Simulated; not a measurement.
Energy from pressure between two volumes: Cd (P-3m1, 2 atoms in the cell)

```yaml
crystal:
  lattice:
    - [1.48553, -2.57301, 0.00000]
    - [1.48553, 2.57301, 0.00000]
    - [0.00000, 0.00000, 5.60314]
  atoms:
    - { symbol: Cd, position: [0.33333, 0.66667, 0.25892] }
    - { symbol: Cd, position: [0.66667, 0.33333, 0.75000] }
```

Level of theory: PBE (plane waves, PAW).

Settings: basis.ecutwfc = 1010 eV; kpoints.mp_grid.grid = 13 13 6; hamiltonian.xc = pbe; hamiltonian.pseudopotentials = {kind: paw} (the program's default PAW files); scf.occupations.method = gaussian; scf.occupations.width = 0.1 eV. This cutoff ends a ladder whose last two steps agree within 1 meV/atom.

The second cell is the first with its lattice scaled by 0.98, at the same fractional positions.

The starting cell has typed, rounded lattice constants, without a prior relaxation at this level. Its lattice was rescaled by up to half a per cent. One atom was moved a little off its site on purpose. The program's pressure includes its estimate of the finite-basis (Pulay) stress.

| cell | volume (Å³/atom) | pressure (GPa) | F less the first cell's (meV/atom) |
|---|---|---|---|
| first | 21.4168 | 3.33 | 0.00 |
| second | 20.1573 | 8.00 | ? |

Q: Estimate the energy of the second cell from the pressures, and the bulk modulus between the two volumes.

A: With P = −dF/dV, the trapezoid gives ΔF ≈ −(P₁ + P₂)/2 · ΔV = −(5.665 GPa) · (-1.2595 Å³) = 44.53 meV/atom (1 eV/Å³ = 160.22 GPa). The modulus at fixed fractional positions is B = −ΔP/Δln V = 77 GPa, a mean over the interval; zero pressure lies outside it, so this is not the modulus at equilibrium. P(V) is curved, so the trapezoid lies high by about |ΔV|³·B·(1 + B′)/(12·V̄²) = 0.93 meV/atom for an assumed B′ = 4, which leaves 43.60 meV/atom. The runs gave 43.40 meV/atom, a miss of 0.20 meV/atom. Cases were kept where this miss is small, so the page shows the method and is no test of it.

Left out of this page: 15 runs of the series outside the window shown, repeating another row's setting, or not comparable.

Keys are those of the program.
